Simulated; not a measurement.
Consider Li₂Se in the anti-fluorite structure (space group Fm-3m, No. 225; a = 6.006 Å). Axes: x, y, z lie along the cube axes.

All numbers come from PBE, spin-orbit coupling left out.

For the base:

The valence-band top at Γ is 0.00, 0.00, 0.00 eV. The valley order is X along ⟨100⟩ 2.98 eV; Γ 3.38 eV.

Perturbation: a pure shear with ε_xy = ε_yx = 0.0029, atoms relaxed at fixed cell.

Estimate the effect on the valence-band top at Γ.

The valence-band top at Γ (three highest levels, from the VBM) changes from 0.00, 0.00, 0.00 eV to 0.00, -0.01, -0.02 eV.

Predict the new valley order.

The valley order (the lowest conduction-band minima on the path, energy above the VBM, named in the base's zone) changes from X along ⟨100⟩ 2.98 eV; Γ 3.38 eV to X along [001] 2.97 eV; X along [100] 2.97 eV; Γ 3.37 eV.

The levels and masses belong to the bands next to the band gap. The cells carry an imposed strain or load. No phonon test of stability was made.
